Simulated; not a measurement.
**What uniaxial strain ε_zz = −5.77 % does to CrAs**

Start from CrAs in the NiAs type structure (space group P6_3/mmc, No. 194; a = 3.5751 Å, c = 5.5202 Å; ferromagnetic; relaxed with 0.1 eV smearing). This is a model state: at low temperature real CrAs has the orthorhombic MnP type structure and helical antiferromagnetic order. Axes: x lies along a and z along c of the hexagonal cell.

Now apply this change: uniaxial strain ε_zz = −5.77 %, all other strain components held at zero; the atoms relax in the strained cell.

The values are results of PBEsol/PAW, scalar-relativistic without spin-orbit coupling, not measurements. Settings: 19×19×11 k-points, 0.1 eV Fermi–Dirac smearing.

- Volume per atom: 14.39 Å³ (base 15.28 Å³)
- Space group: P6_3/mmc (No. 194) (base P6_3/mmc (No. 194))
- Shortest interatomic distance: 2.440 Å (base 2.483 Å)
- Energy relative to the base (free energy F): +38 meV/atom
- Pressure: 8.7 GPa (base 0.0 GPa)
- Band gap: zero (base zero)
- Magnetic state: ferromagnetic (base ferromagnetic)
- Largest site moment: 1.9 μB (base 2.1 μB)
- Stress (xx, yy, zz, yz, xz, xy; compression positive): (5.9, 5.9, 14.4, 0.0, 0.0, 0.0) GPa

Final structure:

```yaml
crystal:
  lattice:
    - [3.57507, 0.00000, 0.00000]
    - [-1.78754, 3.09610, 0.00000]
    - [0.00000, 0.00000, 5.20167]
  atoms:
    - { symbol: Cr, position: [0.00000, 0.00000, 0.00000] }
    - { symbol: Cr, position: [0.00000, 0.00000, 0.50000] }
    - { symbol: As, position: [0.33333, 0.66667, 0.25000] }
    - { symbol: As, position: [0.66667, 0.33333, 0.75000] }
```

Cost of the whole job for the changed cell (relaxation, final SCF and bands): very roughly 110 core-seconds.

The magnetic state is the one reached from the starting moments; lower states were not searched for. Relaxations can't break the symmetry they start with, and stability was not tested. The cell may lie outside the range where this phase exists.
